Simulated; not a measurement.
Consider N vacancy in rock-salt TiN, neutral cell. The step: one N atom jumps into the vacancy from a nearby N site; the atom moves 2.98 Å along (0.00, 0.50, 0.50) of the unit cell; the moving atom starts with neighbours 2 Ti at 2.09, 2 Ti at 2.12, 2 Ti at 2.13 Å and ends with 2 Ti at 2.09, 2 Ti at 2.12, 2 Ti at 2.13 Å. A PBE band (plane-wave PAW, a 2×2×2 k-point mesh shifted by half a step, 64 host sites, 72 SCF runs with any check of the saddle's order, static, no finite-size correction) gives a forward barrier of 3.45 eV. The saddle point's order was not checked, and it lies on a symmetry element of the cell, where a band can be held. Forms of the defect that were not tried may lie lower.

Single points at the band's start and saddle point can refine it. Rough cost of one point, in units of the band's mean SCF on the same machine:

```tsv
Level	Cost of one point
PBE, a 4×4×4 k-point mesh shifted by half a step	about 8
r2SCAN at 500 eV, a 2×2×2 k-point mesh shifted by half a step	about 3
```

Which of these move the barrier by more than 0.1 eV, and how far does each move it?

PBE, a 4×4×4 k-point mesh shifted by half a step: +0.01 eV; r2SCAN at 500 eV, a 2×2×2 k-point mesh shifted by half a step: +0.21 eV. Each functional is compared with PBE at the same k-points.

The program is a quantum-chemistry and plane-wave code.
